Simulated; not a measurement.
A periodic model of amorphous Si$_{20}$O$_{30}$C$_{10}$H$_{20}$:

```
CH2O3Si2
1.0
   10.70471     0.00000     0.00000
    0.00000    10.70471     0.00000
    0.00000     0.00000    10.70471
Si O C H
20 30 10 20
Direct
  0.19155   0.53630   0.12928
  0.26363   0.90145   0.69722
  0.33446   0.22133   0.38409
  0.70373   0.89559   0.93901
  0.43012   0.85661   0.88225
  0.78554   0.90205   0.17424
  0.59474   0.01849   0.70022
  0.52964   0.48169   0.11293
  0.34896   0.64104   0.24289
  0.78753   0.97570   0.47422
  0.80410   0.44620   0.03164
  0.56706   0.37207   0.50091
  0.77290   0.26243   0.51976
  0.00088   0.57260   0.62833
  0.01196   0.25453   0.73138
  0.02087   0.35639   0.20339
  0.05446   0.83843   0.50127
  0.92078   0.67757   0.88846
  0.08168   0.94661   0.25068
  0.23099   0.32050   0.13719
  0.06871   0.50065   0.23484
  0.09251   0.18776   0.86344
  0.92250   0.59330   0.75409
  0.10745   0.07315   0.33350
  0.13313   0.49128   0.66106
  0.44248   0.31874   0.43407
  0.04762   0.69771   0.55721
  0.36284   0.78027   0.14967
  0.56228   0.16405   0.66143
  0.21751   0.93255   0.16695
  0.90049   0.35355   0.10728
  0.82172   0.12675   0.47478
  0.33961   0.64241   0.73345
  0.75031   0.93836   0.33070
  0.08286   0.83016   0.35028
  0.49382   0.58919   0.22181
  0.17730   0.90491   0.56829
  0.06994   0.71136   0.91569
  0.91906   0.90780   0.52128
  0.66950   0.01327   0.83567
  0.33002   0.91732   0.99630
  0.24456   0.23229   0.99950
  0.89907   0.34551   0.56407
  0.87369   0.57439   0.99312
  0.32658   0.42088   0.84222
  0.32108   0.23763   0.23126
  0.69629   0.34649   0.41371
  0.67705   0.95494   0.58186
  0.56114   0.82364   0.94967
  0.68377   0.48073   0.12114
  0.63618   0.27108   0.63299
  0.42700   0.96963   0.74452
  0.22017   0.36106   0.81673
  0.12754   0.38791   0.73110
  0.82790   0.81299   0.87149
  0.91439   0.47319   0.51533
  0.18640   0.25706   0.89618
  0.95111   0.96148   0.14147
  0.32909   0.74894   0.77113
  0.30227   0.87287   0.10630
  0.55135   0.50776   0.52487
  0.21855   0.26045   0.44948
  0.94747   0.06096   0.11462
  0.33219   0.50249   0.79777
  0.11564   0.64920   0.96845
  0.03067   0.15451   0.63815
  0.97419   0.91068   0.05466
  0.04651   0.14062   0.32928
  0.82281   0.51334   0.49252
  0.97243   0.29426   0.32057
  0.37414   0.09125   0.41028
  0.75974   0.37583   0.92087
  0.18420   0.95815   0.79613
  0.88785   0.26526   0.79061
  0.87237   0.87780   0.80515
  0.65797   0.32404   0.71859
  0.79424   0.76242   0.17967
  0.34046   0.69192   0.37253
  0.40157   0.06333   0.77980
  0.96747   0.46905   0.42760
```

Methods: PBE, scalar-relativistic without spin-orbit coupling; r2SCAN, scalar-relativistic without spin-orbit coupling; HSE06, scalar-relativistic without spin-orbit coupling. Neutral PBE cell, which sets geometry, pressure and energy: sampling: a 2×2×2 Γ-centred mesh; Fermi-Dirac width 0.02 eV; no spin polarisation. Exact exchange is cut at the faces of this 11 Å cell, which leaves hybrid gaps a finite-size error.

Preparation: random packing, a CHGNet melt and quench, and a DFT relaxation. O atoms were pushed apart during the dynamics, to hinder bonds among them. The hot cell started wider than the set density and was brought back towards it in steps. It is the lowest in DFT energy of 2 quenches. It is a model cell: composition and starting density were chosen by hand, and all elements were melted together. No dispersion term was used. The simulated quench is rapid and tends to freeze in more defects than a deposited or slowly cooled glass has. One small periodic cell is one sample of the glass; other quenches scatter about these values. The volume was held where the preparation left it.

Give the pressure, the energy against reference phases and the spacing of the highest filled and lowest empty levels.


The pressure on a 2×2×2 Γ-centred mesh comes out as -0.79 GPa, the largest force and stress component on that mesh (the relaxation ran on the zone centre alone) is 0.05 eV/Å and 1.8 GPa and the energy relative to alpha cristobalite + CH4 gas + 6H silicon carbide (lowest mix at this level among the phases computed, not always the ambient ones) comes out as 0.525 eV/atom. The level gap on a 2×2×2 Γ-centred mesh (PBE) comes out as 0.53 eV, the level gap at the zone centre (PBE) comes out as 0.56 eV and the level gap at the zone centre (r2SCAN) comes out as 0.74 eV. The level gap at the zone centre (HSE06) comes out as 1.44 eV and the distance between the nearest levels spread over more than a fifth of the atoms or a third of the atoms of their main element (six at least) (PBE, zone centre) comes out as 1.92 eV.

At PBE and the zone centre, how localised are the states just below and above the Fermi level (participation number: the atoms over which a state spreads)?

The highest filled state is spread over 3.5 atoms' worth, largest on C55, with weights by element (charge in smoothed Voronoi cells) C 0.53, Si 0.21, H 0.14. The lowest empty state is spread over 6.7 atoms' worth, largest on C57, with weights by element (charge in smoothed Voronoi cells) C 0.57, O 0.29, Si 0.07.

At PBE the levels at the filled edge of the gap are localised (band-tail or defect states), and the nearest spread-out levels lie 1.9 eV apart at the zone centre.

Bonds are counted up to Si-Si 2.60 Å, Si-O 1.98 Å, Si-C 2.19 Å, Si-H 1.72 Å, O-O 1.58 Å, O-C 1.66 Å, O-H 1.20 Å, C-C 1.78 Å, C-H 1.32 Å, H-H 0.90 Å. Two cations that share two anions don't count as bonded, nor two that share one unless they lie closer than Si-Si 2.38 Å, Si-C 2.00 Å, C-C 1.63 Å.

A PBE run started with 1 μB on atoms that lack a bond or may hold spare charge lost its moments; other starts weren't tried.
